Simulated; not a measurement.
Band offset of GaN/Al0.5Ga0.5N (001) on GaN by the potential line-up, from a (001) superlattice of 6 double layers of GaN and 6 of Al0.5Ga0.5N (both in the zinc blende type), in-plane lattice that of GaN; the cell holds Ga36N48Al12 (GaN held in this type, which need not be the stable form; the alloy is one fixed pattern in a 16-atom cell, repeated, and so ordered). Offsets are the edge of Al0.5Ga0.5N less that of GaN.

Levels used, each named beside its values: PBE (plane waves to 420 eV, PAW); HSE06 (plane waves to 420 eV, PAW). Geometries and values that name no level are of the first. No spin–orbit coupling; PBE gaps are too small against experiment. Its k-point mesh 4×4×1, Fermi–Dirac width 0.01 eV. HSE06 ran on meshes of its own (6×6×5, 3×3×4); its edges and gaps are taken over the mesh and over extra points off it, mostly where PBE has its edges.

```tsv
quantity (eV)	GaN	Al0.5Ga0.5N
valence edge over the bulk's mean potential (HSE06)	3.290	2.843
conduction edge over the same (HSE06)	6.040	6.636
```

In the superlattice the mean electrostatic potential energy in Al0.5Ga0.5N lies +0.071 eV against that in GaN (PBE).

Q: Work out the offsets and the type of alignment.

A: Valence: 2.843 − (3.290) + (+0.071) = -0.376 eV. Conduction: 6.636 − (6.040) + (+0.071) = +0.667 eV. The junction is type I (straddling).
